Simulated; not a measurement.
Consider the following.

End structure of the (221) surface of rock-salt PbSe in its 1x1 cell (cut with top plane Pb + Se, bottom plane Pb + Se), outermost plane spacing 1.04 Å in the ideal cut:

```
CELL_PARAMETERS angstrom
      4.39647     0.00000     0.00000
      0.00000    13.18942     0.00000
      0.00000     0.00000    27.50000
ATOMIC_POSITIONS crystal
  Pb 0.50000 0.74289 0.30030
  Se 0.00000 0.22265 0.29234
  Pb 0.00000 0.42001 0.32950
  Se 0.50000 0.94045 0.33447
  Pb 0.50000 0.16945 0.35544
  Se 0.00000 0.67509 0.35979
  Pb 0.00000 0.89664 0.40320
  Se 0.50000 0.39359 0.39815
  Pb 0.50000 0.61162 0.44545
  Se 0.00000 0.10929 0.44704
  Pb 0.00000 0.32690 0.48484
  Se 0.50000 0.83030 0.48740
  Pb 0.50000 0.06199 0.51516
  Se 0.00000 0.55859 0.51260
  Pb 0.00000 0.77727 0.55455
  Se 0.50000 0.27960 0.55295
  Pb 0.50000 0.49224 0.59680
  Se 0.00000 0.99530 0.60185
  Pb 0.00000 0.21945 0.64455
  Se 0.50000 0.71379 0.64021
  Pb 0.50000 0.96887 0.67050
  Se 0.00000 0.44845 0.66553
  Pb 0.00000 0.64600 0.69971
  Se 0.50000 0.16623 0.70765
```

Model: 24-atom slab, Pb12Se12, 11.4 Å thick at the start, 6x2x1 mesh, Fermi-Dirac 0.025 eV, dipole correction, all atoms relaxed; held to the start's symmetry, so lower structures may exist; no spin, no spin-orbit, no U.

Task: What is the computed ionisation potential (bulk valence edge below the top vacuum level) (PBE)?

Result: 4.65 eV

Task: What is the computed highest filled level below the top vacuum level (PBE)?

Result: 4.73 eV

Task: Estimate the electron affinity (the ionisation potential less the bulk band gap) that PBE returns for this input.

Result: 4.22 eV

Task: What gap of the slab on its k-mesh does PBE give?

Result: 0.92 eV
